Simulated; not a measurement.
**Response to strain in CsPbBr3**

The reference is CsPbBr$_{3}$ in the cubic perovskite structure (space group Pm-3m, No. 221).

```
CsPbBr3
1.0
    5.77022     0.00000     0.00000
    0.00000     5.77022     0.00000
    0.00000     0.00000     5.77022
Cs Pb Br
1 1 3
Direct
  0.00000   0.00000   0.00000
  0.50000   0.50000   0.50000
  0.50000   0.00000   0.50000
  0.00000   0.50000   0.50000
  0.50000   0.50000   0.00000
```

Cartesian axes are those of the cell as printed.

Strains are applied to the cell and any free atomic positions relax.

Calculations: LDA, PAW, 420 eV (scalar-relativistic without spin-orbit coupling).

Notes on the quantities. pressure: mean of the normal stresses, compression positive.

| change | band gap | pressure | volume per atom |
|---|---|---|---|
| base | 1.17 eV | 0.00 GPa | 38.42 Å³ |
| uniaxial strain ε_zz = +0.60 % | 1.16 eV | -0.15 GPa | 38.65 Å³ |
| uniaxial strain ε_zz = +1.20 % | 1.16 eV | -0.29 GPa | 38.89 Å³ |
| uniaxial strain ε_zz = +1.80 % | 1.15 eV | -0.42 GPa | 39.12 Å³ |
| uniaxial strain ε_zz = +2.40 % | 1.15 eV | -0.54 GPa | 39.35 Å³ |
| uniaxial strain ε_zz = +3.00 % | 1.15 eV | -0.65 GPa | 39.58 Å³ |

With Pb present, leaving out spin-orbit coupling can change the band edges. Whether these cells are dynamically stable was not tested. Many cubic perovskites are stable only at high temperature; tilts and polar distortions were not tested. This is not the structure that CsPbBr3 has at room temperature and ambient pressure.
